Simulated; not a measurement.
The reference is Bi2Te3 in the Bi2Te3 type structure (space group R-3m, No. 166; a = 4.315 Å, c = 29.619 Å (hexagonal axes)).

The change: a hydrostatic pressure of 3 GPa.

Levels (PAW): PBEsol-D3(BJ) (420 eV, spin-orbit coupling left out); r2SCAN (500 eV, spin-orbit coupling left out).

The geometry is relaxed with PBEsol-D3(BJ).

- PBEsol-D3(BJ) band gap: 0.18 eV
- PBEsol-D3(BJ) width of the top valence band: 2.24 eV
- PBEsol-D3(BJ) gap character: direct at Γ

With r2SCAN at the same geometry, the band gap grows by 0.07 eV to 0.25 eV; the width of the top valence band increases by 0.175 eV to 2.41 eV; the gap character is still direct at Γ.

Single points use the geometry relaxed with PBEsol-D3(BJ). Their cutoffs differ, which shifts pressures a little. With Bi and Te present, leaving out spin-orbit coupling can change the band edges. Load acts through the strain it causes; cell and atoms are relaxed under it. Stability against distortions was not tested. The zero or small gap of Bi2Te3 can change with the level of theory.
